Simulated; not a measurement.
Take Ir in the fcc (Cu type) structure (space group Fm-3m, No. 225; a = 3.8444 Å) as the base. Axes: x, y, z lie along the cube axes.

Method: r2SCAN, PAW, cutoff 500 eV, no SOC.

Before the change:

| Property | Result |
|---|---|
| Pressure | 0.0 GPa |
| Shortest interatomic distance | 2.718 Å |

Modification: biaxial strain −1.12 %, plane normal [001], relaxed out of plane (Cartesian); in-plane vectors clamped, the third vector and the atoms free.

**Question.** What happens to the energy relative to the base?

**Answer.** The energy grows by 8.0 meV/atom.

**Question.** How does this affect the pressure?

**Answer.** The pressure (mean of the normal stresses, compression positive) goes from zero to 5.5 GPa.

Without a gap, meshes like the base's 21×21×21 leave anisotropic stresses uncertain by several tenths of a GPa, and small strain energies with them. Stability against distortions was not tested. The final runs are not spin-polarised.
